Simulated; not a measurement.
## Equilibrium lattice constant a of SiNi2 (model structure, started from the Ni2In type, P6₃/mmc, No. 194, 6 atoms in the cell) at several levels of theory

No measured value is used here.

```
level (code)         value (Å)
-------------------  ---------
PBE             3.912
PBEsol          3.868
PBE-D3(BJ)      3.871
```

PBE, PBEsol, PBE-D3(BJ): the starting moments vanished in the run, and other orders were not tried. The program's density-functional and Hartree–Fock values are scalar-relativistic unless marked +SOC, with PAW data made under PBE.

A model structure was made by putting elements into a prototype or built by hand; it is no filed structure, need not be a known phase, and can be a saddle point held by its symmetry.

The program is a quantum-chemistry and plane-wave code.
